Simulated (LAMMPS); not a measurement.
Twist boundaries about [110] in Al (fcc) at 0 K, each the lowest of many starting structures.

Computed with classical force field (static), pair style eam/alloy, file AlCu.eam.alloy (LAMMPS).

```json
[
 {"rotation (°)": "70.5", "energy": "0.321 J/m²", "Σ": "3", "excess volume": "0.12 Å", "plane": "(110)"},
 {"rotation (°)": "109", "energy": "0.321 J/m²", "Σ": "3", "excess volume": "0.13 Å", "plane": "(110)"},
 {"rotation (°)": "141", "energy": "0.421 J/m²", "Σ": "9", "excess volume": "0.31 Å", "plane": "(110)"}
]
```

Caution (row 141): the lowest energy was reached by under three starts, so a lower structure may have been missed.
